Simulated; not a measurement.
Consider SiC in the wurtzite structure (space group P6_3mc, No. 186; a = 3.0759 Å, c = 5.0477 Å). Axes: x lies along a and z along c of the hexagonal cell.

It is then changed as follows: 2 GPa uniaxial compression along x; all other stress components relax to zero.

Levels (PAW): PBEsol (420 eV, no SOC); r2SCAN (500 eV, no spin-orbit coupling); HSE06 (420 eV, without spin-orbit coupling); PBEsol+SOC (420 eV, with spin-orbit coupling).

One geometry, relaxed with PBEsol, under each level:

Notes on the quantities. electron mass: principal values; hole mass: principal values.

The valence-band top lists the three highest levels at Γ (Kramers pairs under SOC), from the VBM.

| level | band gap | lowest conduction level above the VBM at special points | valence-band top at Γ | electron mass | hole mass | pressure |
|---|---|---|---|---|---|---|
| PBEsol | 2.08 eV | Σ₀ 2.08 eV; C₀ 2.08 eV; S 2.62 eV; Y 2.72 eV | 0.00, -0.04, -0.15 eV | 0.26, 0.43, 0.43 mₑ | 0.31, 1.6, 2.5 mₑ | 0.67 GPa |
| r2SCAN | 2.61 eV | Σ₀ 2.61 eV; C₀ 2.61 eV; S 3.18 eV; Y 3.28 eV | – | 0.26, 0.43, 0.43 mₑ | 0.30, 1.5, 2.3 mₑ | 0.61 GPa |
| HSE06 | 3.12 eV | Σ₀ 3.12 eV; C₀ 3.12 eV; S 3.70 eV; Γ 5.99 eV | – | – | – | – |
| PBEsol+SOC | 2.08 eV | Σ₀ 2.08 eV; C₀ 2.08 eV; S 2.62 eV; Y 2.72 eV | 0.00, -0.05, -0.16 eV | 0.26, 0.43, 0.43 mₑ | 0.31, 1.6, 2.4 mₑ | 0.67 GPa |

Higher levels are single points at the geometry relaxed with the first level. HSE06 was sampled on its mesh, a few special points and the semilocal edge points, so its gap is an upper bound. The spin-orbit shifts are approximate. Effective masses come from finite differences of ±0.01 Å⁻¹. Only the symmetry that the load breaks is released, and stability is untested. Labels are those of the standard path for the cell's own space group.
